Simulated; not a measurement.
# Ca(OH)2, pressure series

Start from Ca(OH)₂ (space group P-3m1, No. 164; a = 3.5612 Å, c = 4.7677 Å; layered).

Cell and atoms are relaxed at each pressure.

Calculations: PBEsol (plane waves to 420 eV, PAW, scalar-relativistic without spin-orbit coupling).

```tsv
pressure (GPa)	volume per atom (Å³/atom)
-2	11.510
-1	10.824
0	10.472
0.3	10.386
0.7	?
1.5	10.091
3	9.797
7.5	9.171
10	8.911
```

Problem. Fit the third-order Birch–Murnaghan form P(V) = (3B₀/2)[(V₀/V)^(7/3) − (V₀/V)^(5/3)]·[1 + (3/4)(B₀′ − 4)((V₀/V)^(2/3) − 1)] (squares taken in P) to the rows shown and predict the withheld row.

Solution. Least squares on the printed values gives V₀ = 10.487 Å³/atom, B₀ = 32.9 GPa, B₀′ = 8.1; this predicts 10.283 Å³/atom, and the run gives 10.279 Å³/atom, 0.004 lower.

Load acts through the strain it causes; cell and atoms are relaxed under it. Whether these cells are dynamically stable was not tested. No other phases were tried under pressure. No dispersion term is included in the PBEsol runs.

The program is a quantum-chemistry and plane-wave code.
